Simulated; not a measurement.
Take an 8-atom supercell of ZrN in the rock salt structure (space group Fm-3m, No. 225; a = 4.586 Å) at its relaxed geometry as the base.

Method: plane-wave PAW DFT at the r2SCAN level (unnamed code 500 eV), no spin-orbit coupling, earlier PAW set.

Base values:

| Quantity | Value |
|---|---|
| Pressure | 0.0 GPa |

One thing is altered: a neutral H interstitial (started 1.99 Å from the nearest host atom), atoms relaxed at fixed cell, starting from a slightly rattled geometry.

**Question.** What does the calculation give for the final site of the added atom, pressure and largest displacement of a host atom from its site in the perfect cell after the change?

**Answer.** The final site of the added atom amounts to 4 Zr at 1.97 Å (tetrahedral); the pressure goes from zero to 7.3 GPa; the largest displacement of a host atom from its site in the perfect cell comes out as 0.14 Å.

The cell is small, so the values are those of an ordered compound at a high defect concentration; dilute-limit values will differ. All final runs are without spin polarisation. An odd electron count without spin: Zr4HN4 and ZrN. The defect cell is not spin-polarised.
